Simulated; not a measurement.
A set of related cells and their band gap.

Cell A: C (sp3 polytype, P6₃/mmc), 12 atoms in the cell; this is a structure built by hand that this text hasn't matched to a measured one, k-point mesh 18×18×4 on the run's own vectors.
```xyz
12
Lattice="2.5205 0.0000 0.0000 -1.2602 2.1828 0.0000 0.0000 0.0000 12.4291" Properties=species:S:1:pos:R:3 pbc="T T T"
C      0.0000     0.0000    10.1066
C      0.0000     1.4552    10.6257
C      0.0000     1.4552    12.1709
C      1.2602     0.7276     0.2581
C      1.2602     0.7276     1.8033
C      0.0000     0.0000     2.3225
C      0.0000     0.0000     3.8921
C      1.2602     0.7276     4.4112
C      1.2602     0.7276     5.9564
C      0.0000     1.4552     6.4726
C      0.0000     1.4552     8.0179
C      0.0000     0.0000     8.5370
```

Cell B: C (sp3 polytype, P6₃/mmc), 24 atoms in the cell; this is a structure built by hand that this text hasn't matched to a measured one, k-point mesh 15×15×2 on the run's own vectors.
```
CELL_PARAMETERS angstrom
      2.52301     0.00000     0.00000
     -1.26151     2.18499     0.00000
      0.00000     0.00000    24.80176
ATOMIC_POSITIONS crystal
  C  0.00000 0.00000 0.78165
  C  0.33333 0.66667 0.80257
  C  0.33333 0.66667 0.86488
  C  0.66667 0.33333 0.88568
  C  0.66667 0.33333 0.94803
  C  0.00000 0.00000 0.96882
  C  0.00000 0.00000 0.03118
  C  0.33333 0.66667 0.05197
  C  0.33333 0.66667 0.11432
  C  0.66667 0.33333 0.13512
  C  0.66667 0.33333 0.19743
  C  0.00000 0.00000 0.21835
  C  0.00000 0.00000 0.28165
  C  0.66667 0.33333 0.30257
  C  0.66667 0.33333 0.36488
  C  0.33333 0.66667 0.38568
  C  0.33333 0.66667 0.44803
  C  0.00000 0.00000 0.46882
  C  0.00000 0.00000 0.53118
  C  0.66667 0.33333 0.55197
  C  0.66667 0.33333 0.61432
  C  0.33333 0.66667 0.63512
  C  0.33333 0.66667 0.69743
  C  0.00000 0.00000 0.71835
```

Cell C: C (sp3 polytype, P6₃/mmc), 36 atoms in the cell; this is a structure built by hand that this text hasn't matched to a measured one, k-point mesh 15×15×1 on the run's own vectors.
```
CELL_PARAMETERS angstrom
      2.52385     0.00000     0.00000
     -1.26193     2.18572     0.00000
      0.00000     0.00000    37.17386
ATOMIC_POSITIONS crystal
  C  0.00000 0.00000 0.77111
  C  0.33333 0.66667 0.78507
  C  0.33333 0.66667 0.82664
  C  0.66667 0.33333 0.84052
  C  0.66667 0.33333 0.88212
  C  0.00000 0.00000 0.89599
  C  0.00000 0.00000 0.93759
  C  0.33333 0.66667 0.95146
  C  0.33333 0.66667 0.99306
  C  0.66667 0.33333 0.00694
  C  0.66667 0.33333 0.04854
  C  0.00000 0.00000 0.06241
  C  0.00000 0.00000 0.10401
  C  0.33333 0.66667 0.11788
  C  0.33333 0.66667 0.15948
  C  0.66667 0.33333 0.17336
  C  0.66667 0.33333 0.21493
  C  0.00000 0.00000 0.22889
  C  0.00000 0.00000 0.27111
  C  0.66667 0.33333 0.28507
  C  0.66667 0.33333 0.32664
  C  0.33333 0.66667 0.34052
  C  0.33333 0.66667 0.38212
  C  0.00000 0.00000 0.39599
  C  0.00000 0.00000 0.43759
  C  0.66667 0.33333 0.45146
  C  0.66667 0.33333 0.49306
  C  0.33333 0.66667 0.50694
  C  0.33333 0.66667 0.54854
  C  0.00000 0.00000 0.56241
  C  0.00000 0.00000 0.60401
  C  0.66667 0.33333 0.61788
  C  0.66667 0.33333 0.65948
  C  0.33333 0.66667 0.67336
  C  0.33333 0.66667 0.71493
  C  0.00000 0.00000 0.72889
```

Cell D: C (sp3 polytype, P6₃/mmc), 60 atoms in the cell; this is a structure built by hand that this text hasn't matched to a measured one, k-point mesh 15×15×1 on the run's own vectors.
```xyz
60
Lattice="2.5245 0.0000 0.0000 -1.2623 2.1863 0.0000 0.0000 0.0000 61.9186" Properties=species:S:1:pos:R:3 pbc="T T T"
C      0.0000     0.0000     0.0109
C      0.0000     1.4575     0.5297
C      0.0000     1.4575     2.0750
C      1.2623     0.7288     2.5908
C      1.2623     0.7288     4.1372
C      0.0000     0.0000     4.6528
C      0.0000     0.0000     6.1993
C      0.0000     1.4575     6.7149
C      0.0000     1.4575     8.2615
C      1.2623     0.7288     8.7770
C      1.2623     0.7288    10.3236
C      0.0000     0.0000    10.8392
C      0.0000     0.0000    12.3857
C      0.0000     1.4575    12.9013
C      0.0000     1.4575    14.4479
C      1.2623     0.7288    14.9635
C      1.2623     0.7288    16.5100
C      0.0000     0.0000    17.0256
C      0.0000     0.0000    18.5722
C      0.0000     1.4575    19.0878
C      0.0000     1.4575    20.6343
C      1.2623     0.7288    21.1499
C      1.2623     0.7288    22.6965
C      0.0000     0.0000    23.2120
C      0.0000     0.0000    24.7586
C      0.0000     1.4575    25.2742
C      0.0000     1.4575    26.8205
C      1.2623     0.7288    27.3363
C      1.2623     0.7288    28.8816
C      0.0000     0.0000    29.4005
C      0.0000     0.0000    30.9702
C      1.2623     0.7288    31.4891
C      1.2623     0.7288    33.0343
C      0.0000     1.4575    33.5501
C      0.0000     1.4575    35.0965
C      0.0000     0.0000    35.6121
C      0.0000     0.0000    37.1586
C      1.2623     0.7288    37.6742
C      1.2623     0.7288    39.2208
C      0.0000     1.4575    39.7363
C      0.0000     1.4575    41.2829
C      0.0000     0.0000    41.7985
C      0.0000     0.0000    43.3451
C      1.2623     0.7288    43.8606
C      1.2623     0.7288    45.4072
C      0.0000     1.4575    45.9228
C      0.0000     1.4575    47.4694
C      0.0000     0.0000    47.9849
C      0.0000     0.0000    49.5315
C      1.2623     0.7288    50.0471
C      1.2623     0.7288    51.5937
C      0.0000     1.4575    52.1092
C      0.0000     1.4575    53.6558
C      0.0000     0.0000    54.1714
C      0.0000     0.0000    55.7179
C      1.2623     0.7288    56.2335
C      1.2623     0.7288    57.7799
C      0.0000     1.4575    58.2956
C      0.0000     1.4575    59.8409
C      0.0000     0.0000    60.3598
```

Plane-wave PAW calculations with the program, its PAW set soft_1, cutoff 420 eV, 500 eV for r2SCAN. The structures are at rest with PBE; other levels are single points on them. HSE06 runs on coarser k-point meshes, which give the PBE gaps of the finer ones within 0.03 eV. Neutral cells; Fermi-Dirac smearing of at most 0.05 eV in the solids, energies taken to zero width. The lattices are those relaxed with PBE, so at other levels the solids can be strained, which adds to the spread. Larger cells are relaxed from a start prepared with the learned potential CHGNet, on a coarser mesh till forces fall under 0.03 eV/Å, which some starts already meet. No structure search was made; lower ones may exist. A dispersion term ran beside these levels; it doesn't touch the electrons. Gaps are highest filled to lowest empty Kohn-Sham level on the run's k-point mesh, states of defects and surfaces included; edges off the mesh make the true gap smaller, and under 0.08 eV counts as none; a gap is called direct where the least direct separation is within 0.02 eV of it.

Give the band gap (eV) at the level r2SCAN, cell by cell.


```
cell           r2SCAN
----  ---------------
A     4.64 (indirect)
B                4.52
C                4.46
D                4.40
```

With r2SCAN the value is lowest for D and highest for A.

And at the other levels?


```json
[
 {"system": "A", "PBE": "4.43 (indirect)", "HSE06": "5.62"},
 {"system": "B", "PBE": "4.31", "HSE06": "5.48"},
 {"system": "C", "PBE": "4.24", "HSE06": "5.41"},
 {"system": "D", "PBE": "4.19", "HSE06": "5.35"}
]
```

With PBE the value is lowest for D and highest for A. With HSE06 the value is lowest for D and highest for A.
